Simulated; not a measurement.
Defect migration in CsCl (Pm-3m): Cs vacancy, charge state -1. These are PBE, PAW (plane waves to 420 eV) values and carry that method's errors.

Cell of 54 host sites held at the relaxed PBE lattice; the Γ point alone; Fermi-Dirac width 0.01 eV, spin-restricted; finite-size errors left in. Energies are static. Spin-orbit coupling is left out. The charge state is imposed; whether it is stable for some Fermi level was not computed. Forms of the defect that were not tried may lie lower.

The step: a nearby Cs atom hops onto the vacant site; the atom moves 3.72 Å along (-0.88, 0.00, 0.00) of the unit cell; the moving atom has 4 nearest Cl neighbours at about 3.57 Å at both the start and the end, which are equivalent. On the band's own sampling the forward barrier is 0.30 eV. Harmonic modes of the moving Cs atom alone, all others held, come from finite differences of 0.015 Å. The saddle point's order was not checked, and it lies on a symmetry element of the cell, where a band can be held.

Give the atom's modes at both geometries.

start 1.1, 1.6, 1.6 THz; saddle point 0.8i, 2.4 and 2.4 THz.

What attempt frequency and zero-point change of the barrier follow from these modes alone, and what classical rate at 700 K?

ν = (1.1 × 1.6 × 1.6) / (2.4 × 2.4) ≈ 0.48 THz. The zero-point energy changes the barrier by h/2 × (4.8 − 4.2) THz = 0.001 eV. The classical rate is ν exp(−0.30/0.0603) ≈ 3e9 s⁻¹. One atom's modes give a rough prefactor, not that of the whole cell.
